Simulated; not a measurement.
Consider a (001) superlattice of 1 layers of MgO and 3 of TiN (both in the rock salt type), in-plane lattice that of MgO; the cell holds Mg1O1Ti3N3.

Method: PBE (plane waves to 420 eV, PAW). Spin–orbit coupling is left out; the runs are not spin-polarised. Its k-point mesh 12×12×5, Fermi–Dirac width 0.05 eV.

Question: Predict its period.

Answer: 
| Quantity | Result |
|---|---|
| period | 8.63 Å |
| in-plane lattice vector | 3.008 Å |
